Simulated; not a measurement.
Given:

```xyz
2
Lattice="4.0329 0.0000 0.0000 0.0000 4.0329 0.0000 0.0000 0.0000 4.0659" Properties=species:S:1:pos:R:3 pbc="T T T"
Tl     0.0000     0.0000     0.0000
Br     2.0165     2.0165     2.0329
```

No spin polarisation.

Method: plane-wave PAW DFT at the PBE level (unnamed code 420 eV), without spin-orbit coupling. Settings: 8×8×8 k-points, 0.05 eV Fermi–Dirac smearing.

What smallest direct gap does the calculation give?

1.97 eV.

Predict the band gap.

1.95 eV.

What is the computed hole mass?

0.30 mₑ along k, 0.51 mₑ across (at X).

Spin-orbit coupling, missing from the scalar runs, can matter with Tl. The cells carry an imposed strain or load. Masses are band curvatures over ±0.01 Å⁻¹ around the edge. Along k means along the line from Γ to the band edge. No phonon test of stability was made. The cell was made from TlBr in the CsCl type structure (space group Pm-3m, No. 221) by this change: biaxial strain −0.50 %, plane normal [001], relaxed out of plane.
